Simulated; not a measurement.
A structure of Si 24R (hcchhchc) (a stacking that need not occur in nature) off equilibrium:

```yaml
crystal:
  lattice:
    - [3.86787, 0.00000, 0.00000]
    - [-1.93394, 3.34968, 0.00000]
    - [0.00000, 0.00000, 75.79454]
  atoms:
    - { symbol: Si, position: [0.00000, 0.00000, 0.00000] }
    - { symbol: Si, position: [0.00000, 0.00000, 0.03125] }
    - { symbol: Si, position: [0.66667, 0.33333, 0.04167] }
    - { symbol: Si, position: [0.66667, 0.33333, 0.07292] }
    - { symbol: Si, position: [0.33333, 0.66667, 0.08333] }
    - { symbol: Si, position: [0.33333, 0.66667, 0.11458] }
    - { symbol: Si, position: [0.00000, 0.00000, 0.12500] }
    - { symbol: Si, position: [0.00000, 0.00000, 0.15625] }
    - { symbol: Si, position: [0.33333, 0.66667, 0.16667] }
    - { symbol: Si, position: [0.33333, 0.66667, 0.19792] }
    - { symbol: Si, position: [0.00000, 0.00000, 0.20833] }
    - { symbol: Si, position: [0.00000, 0.00000, 0.23958] }
    - { symbol: Si, position: [0.66667, 0.33333, 0.25000] }
    - { symbol: Si, position: [0.66667, 0.33333, 0.28125] }
    - { symbol: Si, position: [0.00000, 0.00000, 0.29167] }
    - { symbol: Si, position: [0.00000, 0.00000, 0.32292] }
    - { symbol: Si, position: [0.33333, 0.66667, 0.33333] }
    - { symbol: Si, position: [0.33333, 0.66667, 0.36458] }
    - { symbol: Si, position: [0.00000, 0.00000, 0.37500] }
    - { symbol: Si, position: [0.00000, 0.00000, 0.40625] }
    - { symbol: Si, position: [0.66667, 0.33333, 0.41667] }
    - { symbol: Si, position: [0.66667, 0.33333, 0.44792] }
    - { symbol: Si, position: [0.33333, 0.66667, 0.45833] }
    - { symbol: Si, position: [0.33333, 0.66667, 0.48958] }
    - { symbol: Si, position: [0.66667, 0.33333, 0.50000] }
    - { symbol: Si, position: [0.66667, 0.33333, 0.53125] }
    - { symbol: Si, position: [0.33333, 0.66667, 0.54167] }
    - { symbol: Si, position: [0.33333, 0.66667, 0.57292] }
    - { symbol: Si, position: [0.00000, 0.00000, 0.58333] }
    - { symbol: Si, position: [0.00000, 0.00000, 0.61458] }
    - { symbol: Si, position: [0.33333, 0.66667, 0.62500] }
    - { symbol: Si, position: [0.33333, 0.66667, 0.65625] }
    - { symbol: Si, position: [0.66667, 0.33333, 0.66667] }
    - { symbol: Si, position: [0.66667, 0.33333, 0.69792] }
    - { symbol: Si, position: [0.33333, 0.66667, 0.70833] }
    - { symbol: Si, position: [0.33333, 0.66667, 0.73958] }
    - { symbol: Si, position: [0.00000, 0.00000, 0.75000] }
    - { symbol: Si, position: [0.00000, 0.00000, 0.78125] }
    - { symbol: Si, position: [0.66667, 0.33333, 0.79167] }
    - { symbol: Si, position: [0.66667, 0.33333, 0.82292] }
    - { symbol: Si, position: [0.00000, 0.00000, 0.83333] }
    - { symbol: Si, position: [0.00000, 0.00000, 0.86458] }
    - { symbol: Si, position: [0.66667, 0.33333, 0.87500] }
    - { symbol: Si, position: [0.66667, 0.33333, 0.90625] }
    - { symbol: Si, position: [0.33333, 0.66667, 0.91667] }
    - { symbol: Si, position: [0.33333, 0.66667, 0.94792] }
    - { symbol: Si, position: [0.66667, 0.33333, 0.95833] }
    - { symbol: Si, position: [0.66667, 0.33333, 0.98958] }
```

Level of theory: PBE (plane waves to 420 eV, PAW). No spin–orbit coupling. Its k-point mesh 9×9×1, Fermi–Dirac width 0.01 eV.

What forces act on the atoms (eV/Å, in the order given), and what is the pressure?


```tsv
atom	Fx	Fy	Fz
Si1	0.000	0.000	-0.128
Si2	0.000	0.000	0.121
Si3	0.000	0.000	0.049
Si4	0.000	0.000	-0.004
Si5	0.000	0.000	0.001
Si6	0.000	0.000	-0.049
Si7	0.000	0.000	-0.106
Si8	0.000	0.000	0.068
Si9	0.000	0.000	-0.066
Si10	0.000	0.000	0.108
Si11	0.000	0.000	0.057
Si12	0.000	0.000	-0.055
Si13	0.000	0.000	-0.124
Si14	0.000	0.000	0.125
Si15	0.000	0.000	0.057
Si16	0.000	0.000	-0.056
Si17	0.000	0.000	-0.128
Si18	0.000	0.000	0.121
Si19	0.000	0.000	0.049
Si20	0.000	0.000	-0.004
Si21	0.000	0.000	0.001
Si22	0.000	0.000	-0.049
Si23	0.000	0.000	-0.106
Si24	0.000	0.000	0.068
Si25	0.000	0.000	-0.066
Si26	0.000	0.000	0.108
Si27	0.000	0.000	0.057
Si28	0.000	0.000	-0.055
Si29	0.000	0.000	-0.124
Si30	0.000	0.000	0.125
Si31	0.000	0.000	0.057
Si32	0.000	0.000	-0.056
Si33	0.000	0.000	-0.128
Si34	0.000	0.000	0.121
Si35	0.000	0.000	0.049
Si36	0.000	0.000	-0.004
Si37	0.000	0.000	0.001
Si38	0.000	0.000	-0.049
Si39	0.000	0.000	-0.106
Si40	0.000	0.000	0.068
Si41	0.000	0.000	-0.066
Si42	0.000	0.000	0.108
Si43	0.000	0.000	0.057
Si44	0.000	0.000	-0.055
Si45	0.000	0.000	-0.124
Si46	0.000	0.000	0.125
Si47	0.000	0.000	0.057
Si48	0.000	0.000	-0.056
```

Pressure: -0.08 GPa.
